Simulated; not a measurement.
Amorphous Si$_{26}$O$_{36}$C$_{8}$, 70 atoms at 2.20 g/cm³, one PBE-relaxed geometry, zone centre. Methods: PBE, scalar-relativistic without spin-orbit coupling; r2SCAN, scalar-relativistic without spin-orbit coupling. Plane waves to 420 eV (r2SCAN 500 eV). Both runs are spin-polarised and end with no net moment but with local moments of opposite sign (absolute magnetisation 2.2 μB per cell in PBE, 2.9 μB in r2SCAN). In such a cell the level spacing at the Fermi energy can part levels of unlike spin.

The cell was made by melting and quenching with the CHGNet potential and then relaxed with DFT. O atoms were pushed apart under 1.9 Å during the dynamics, to hinder bonds among them. The hot cell started wider than the set density and was brought back towards it in steps. It is the lowest in DFT energy of 2 quenches. It is a model cell: composition and starting density were chosen by hand, and all elements were melted together. No dispersion term was used. Its density started from a set value of 2.20 and ended at 2.20 g/cm³. Cooling (nominally 400 K/ps over its main leg) ran many orders faster than in experiment, which tends to leave more defects and strain. Values belong to this one cell and scatter from quench to quench. The volume was held where the preparation left it and the shape relaxed, at a PBE pressure of -2.9 GPa (tension). Stress components on the final sampling reach 2.9 GPa.

The relaxation ran on the zone centre alone. At PBE the level spacing at the Fermi energy is 0.48 eV on a 2×2×2 Γ-centred mesh, and the spacing at the zone centre alone 0.55 eV.

Task: What zone-centre spacing does r2SCAN give, roughly?

Result: 1.00 eV (+0.45 eV against PBE).

The highest filled and the lowest empty state spread over these numbers of atoms (participation numbers): PBE: 10.9 and 8.2; r2SCAN: 12.5 and 7.9.
